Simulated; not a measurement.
Base system: TaC in the rock salt structure (space group Fm-3m, No. 225; a = 4.462 Å). Axes: x, y, z lie along the cube axes.

Computed with r2SCAN/PAW, scalar-relativistic without spin-orbit coupling.

For the base:

| Item | Value |
|---|---|
| Volume per atom | 11.11 Å³ |

Now apply this change: uniaxial stress, 8 GPa compression along z, with the cell and atoms free to relax against it.

Question: What does the calculation give for the volume per atom after the change?

Answer: The volume per atom falls by 0.08 Å³, from 11.11 Å³ to 11.03 Å³.

Question: What happens to the energy relative to the base?

Answer: The energy goes up by 3.1 meV/atom.

Without a gap, meshes like the base's 18×18×18 leave anisotropic stresses uncertain by several tenths of a GPa, and small strain energies with them. Load acts through the strain it causes; cell and atoms are relaxed under it. Stability under load was not tested beyond the relaxation. All final runs are without spin polarisation. An odd electron count without spin: TaC.
